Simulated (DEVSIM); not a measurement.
Structure: TiN/SiO2/n-Si capacitor, at 250 K.

Layer 1 from the left is SiO2, thickness (nm) 6.00. Layer 2 from the left is Si, thickness (nm) 3100, Nd (cm⁻³) 3.5e16.

Metal gate on the left, work function 4.7 eV. Fixed charge at the semiconductor interface 2e12 cm⁻² (in units of +e); no interface traps.

The device is made up for the run: typed textbook-type constants, with dimensions and the other settings drawn at random. Values at 300 K; Nc and Nv go as T^1.5, mobilities as T to minus their exponent, the gap by Varshni's rule with the affinity fixed.

SiO2: gap (eV) 9, affinity (eV) 0.9, permittivity 3.9. Si: gap (eV) 1.124, affinity (eV) 4.05, permittivity 11.7, Nc (cm⁻³) 2.86e19, Nv (cm⁻³) 3.1e19, Varshni α (eV/K) 0.000473, Varshni β (K) 636.

Simulated with DEVSIM: 1D Poisson equation in equilibrium, Boltzmann statistics, complete ionisation; no quantum confinement or tunnelling. Metal contacts follow the ideal Schottky-Mott rule: no Fermi-level pinning, no interface dipoles.

Problem. What does the simulation give for the threshold voltage (band bending 2φF), the minimum of the low-frequency capacitance?

Solution. threshold voltage (band bending 2φF) -1.07 V; minimum of the low-frequency capacitance 0.0578 μF/cm².
